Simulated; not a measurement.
Cubic perovskite RbMnF3 was calculated with r²SCAN+rVV10 (plane waves, PAW).

Run with plane-wave cutoff 560 eV, 8×8×8 k mesh, Fermi–Dirac smearing 0.01 eV, spin-polarised start, scalar-relativistic PAW data made under PBE.

Response to compression and expansion:

| V (Å³/atom) | P (GPa) | direct gap at Γ (eV) | smallest gap on the k mesh (eV) |
|---|---|---|---|
| 14.051 | 5.40 | 4.501 | 2.244 |
| 14.350 | 3.39 | 4.465 | 2.259 |
| 14.649 | 1.60 | 4.432 | 2.275 |
| 14.948 | 0.00 | 4.404 | 2.293 |
| 15.247 | -1.43 | 4.379 | 2.311 |
| 15.546 | -2.70 | 4.357 | 2.330 |
| 15.845 | -3.84 | 4.338 | 2.349 |

The fundamental gap (2.29 eV at the equilibrium volume, with added k points) lies elsewhere than Γ–Γ.

Note: the run is ferromagnetic (5 μB per five-atom cell), whereas real RbMnF3 orders as a G-type antiferromagnet at low temperature, so the gaps belong to the ferromagnetic state; the relaxation could not lower the start's symmetry, so the cell can be a saddle point above a distorted one.

Spin–orbit coupling is not included.
